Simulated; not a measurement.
Base system: VN in the rock salt structure (space group Fm-3m, No. 225; a = 4.1181 Å; relaxed with 0.1 eV smearing). Axes: x, y, z lie along the cube axes.

All numbers come from PBE (PAW, scalar-relativistic without spin-orbit coupling).

Modification: uniaxial strain ε_yy = +2.91 %, all other strain components held at zero; the atoms relax in the strained cell.

Task: Predict the stress tensor and what it implies for the stiffness.

Result: Stress of the strained cell less that of the base (GPa, compression positive):
```
   -4.5     0.0     0.0
    0.0   -14.7     0.0
    0.0     0.0    -4.5
```

Then −Δσ_ii/ε with ε = 0.0291 gives secant stiffness values (nonlinear terms included at this strain): C22 ≈ 506 GPa, C12 ≈ 155 GPa and C23 ≈ 155 GPa.

As a check, the harmonic strain energy −½ V₀ Δσ:ε is 12 meV/atom; the computed energy rise is 12 meV/atom.

No phonon test of stability was made. All final runs are without spin polarisation.
